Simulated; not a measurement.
Consider a periodic stack without vacuum, fluorite (1 1 0) on cubic SrTiO3 (1 1 0) (film strained to the substrate, started from cuts of the bulks and a machine-learned relaxation; slabs Sr5Ti5O13 and Ca6F12, which can lie off the formulas): substrate slab Sr5Ti5O13, film Ca6F12, surface cells [[0, 1], [-1, 0]] and [[1, 0], [0, 1]], film strained by +1.0 and +1.0 %, outermost planes OSrTi/OSrTi and CaF/CaF as cut, which need not be the usual terminations and can put a slab off its formula. Its start:

```xyz
41
Lattice="5.5675 0.0000 -0.0746 0.0000 3.9368 0.0233 2.4337 -0.1736 26.6276" Properties=species:S:1:pos:R:3 pbc="T T T"
Sr     0.7544     0.1358     1.3934
Ti     3.5211     2.1094     1.2543
O      3.5374     0.1448     0.7948
Sr     3.5610     0.1127     4.2106
Ti     0.7986     2.0840     4.0803
O      5.0564     2.0999     2.2574
O      2.2515     2.0960     2.5606
O      0.7769     0.1165     3.9368
Sr     0.8561     0.0938     6.8986
Ti     3.6352     2.0631     6.8421
O      2.1424     2.0729     5.4731
O      4.9210     2.0751     5.2857
O      3.6360     0.0951     6.8217
Sr     3.6969     0.0770     9.4637
Ti     0.8941     2.0458     9.6835
O      5.1140     2.0545     8.1890
O      2.3447     2.0536     8.3706
O      0.9041     0.0769     9.7627
Sr     6.4116     0.0633    12.3539
Ti     3.6831     2.0282    12.3461
O      2.1567     2.0355    11.3677
O      5.0201     2.0366    11.1070
O      3.7574     0.0566    12.7393
Ca     4.9792     0.0731    17.5317
Ca     2.2732     2.0531    15.8021
Ca     5.0609     0.0438    21.3770
Ca     2.2364     2.0281    19.5531
Ca     5.4202    -0.0029    25.2383
Ca     7.8752     1.9921    23.2685
F      6.3923     2.0406    17.4369
F      6.5083     0.0808    15.1066
F      3.4843     0.0856    15.8841
F      3.6430     2.0418    17.7018
F      6.4374     2.0103    21.4201
F      6.4086     0.0582    19.4461
F      3.6099     0.0597    19.5535
F      3.6853     2.0120    21.5307
F      6.7413     1.9672    25.2775
F      6.5520     0.0241    23.2536
F      3.7213     0.0228    23.6413
F      4.2217     1.9489    26.2585
```

The start was prepared with a machine-learned potential, and the result is one local minimum, with the in-plane cell held and forces under 0.04 eV/Å; the film can end far from its bulk form.

All values below come from PBE (plane waves to 420 eV, PAW). Scalar-relativistic, without spin–orbit coupling; the runs are not spin-polarised; PBE gaps are too small against experiment. Its k-point mesh 4×6×1, Fermi–Dirac width 0.05 eV.

Task: Predict the relaxed interface: its period and heights, and the contacts of Ca and F with Sr and Ti (contacts with O are not listed).

Result: 
* **period**: 26.96 Å
* **heights between the nearest atoms of the two slabs at the two interfaces**: 2.97 and 1.14 Å
* **Ca–Sr contacts across the interfaces within 1.22 times the sum of covalent radii**: 4, mean 4.12 Å
* **Ca–Ti contacts across the interfaces within 1.22 times the sum of covalent radii**: 3, mean 3.43 Å
* **F–Sr contacts across the interfaces within 1.22 times the sum of covalent radii**: 2, mean 2.93 Å
* **F–Ti contacts across the interfaces within 1.22 times the sum of covalent radii**: 1, mean 2.30 Å
